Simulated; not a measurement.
**Element substitutions in La2O3**

The reference is La₂O₃ (space group P-3m1, No. 164; a = 3.906 Å, c = 6.039 Å).

Each row replaces one element on all its sites; cell and atoms are relaxed.

Calculations: DFT with PBEsol, PAW potentials and a 420 eV plane-wave cutoff, scalar-relativistic without spin-orbit coupling, earlier PAW set.

| change | c/a ratio | band gap | volume per atom |
|---|---|---|---|
| base | 1.546 | 3.77 eV | 15.96 Å³ |
| O → S | [?] | [?] | 25.55 Å³ |
| O → N | [?] | zero | 16.76 Å³ |
| O → Se | 1.486 | 1.68 eV | [?] |

Q: What belongs in the blanks?

A: 
- O → S, c/a ratio: 1.494
- O → S, band gap: 2.11 eV
- O → N, c/a ratio: 1.442
- O → Se, volume per atom: 28.82 Å³

La2N3 was run spin-polarised and is ferromagnetic here, with about 3 μB per cell, mostly on nitrogen; other magnetic orders were not ruled out. The other three compounds were run without spin polarisation. No phonon test of stability was made. As relaxed here, La2S3, La2N3 and La2Se3 are hypothetical phases, not in the database extracts checked.
